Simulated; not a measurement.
Consider LiF in the rock salt structure (space group Fm-3m, No. 225; a = 4.008 Å).

One thing is altered: full substitution Li → Na; the structure is relaxed again.

Levels (PAW): PBEsol (420 eV, no SOC); HSE06 (420 eV, no spin-orbit coupling).

The geometry is relaxed with PBEsol.

PBEsol band gap: 6.20 eV

Task: What does HSE06 give at this geometry for the band gap?

Result: The band gap goes up by 2.30 eV to 8.50 eV.

Single points use the geometry relaxed with PBEsol. No phonon test of stability was made.
